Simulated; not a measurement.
zinc blende GaP, (001) cell, strained to GaAs +3.0% (held in plane at the lattice of GaAs strained by +3 %): strain +7.52 and +7.52 % in plane, -6.62 % along the normal after relaxing.

```yaml
crystal:
  lattice:
    - [4.18609, 0.00000, 0.00000]
    - [0.00000, 4.18609, 0.00000]
    - [0.00000, 0.00000, 5.14193]
  atoms:
    - { symbol: Ga, position: [0.00000, 0.00000, 0.00000] }
    - { symbol: P, position: [0.50000, 0.00000, 0.25000] }
    - { symbol: Ga, position: [0.50000, 0.50000, 0.50000] }
    - { symbol: P, position: [0.00000, 0.50000, 0.75000] }
```

Values marked by level come from PBE (plane waves to 420 eV, PAW); r2SCAN (plane waves to 500 eV, PAW); PBE with spin-orbit coupling (plane waves to 420 eV, PAW); HSE06 (plane waves to 420 eV, PAW); HSE06 with spin-orbit coupling (plane waves to 420 eV, PAW). Geometries and values that name no level are of the first. Values not marked SOC have no spin–orbit coupling; PBE gaps are too small against experiment. Its k-point mesh 8×8×6, Fermi–Dirac width 0.01 eV. HSE06 ran on meshes of its own (5×5×4, 4×4×3); its edges and gaps are taken over the mesh and over extra points off it, mostly where PBE has its edges.

All levels ran on one geometry.

```
level       mesh  gap (eV)  valence edge over the mean potential (eV)  conduction edge (eV)
---------  -----  --------  -----------------------------------------  --------------------
PBE        8×8×6      0.46                                       3.10                  3.55
r2SCAN     8×8×6      0.75                                       2.93                  3.68
HSE06      5×5×4       ___                                        ___                   ___
PBE+SOC    8×8×6      0.45                                       3.10                  3.56
HSE06+SOC  4×4×3       ___                                        ___                   ___
```

Q: Complete the blanks.

A: 
- HSE06, gap (eV): 1.20
- HSE06, valence edge over the mean potential (eV): 2.72
- HSE06, conduction edge (eV): 3.92
- HSE06+SOC, gap (eV): 1.27
- HSE06+SOC, valence edge over the mean potential (eV): 2.72
- HSE06+SOC, conduction edge (eV): 4.00
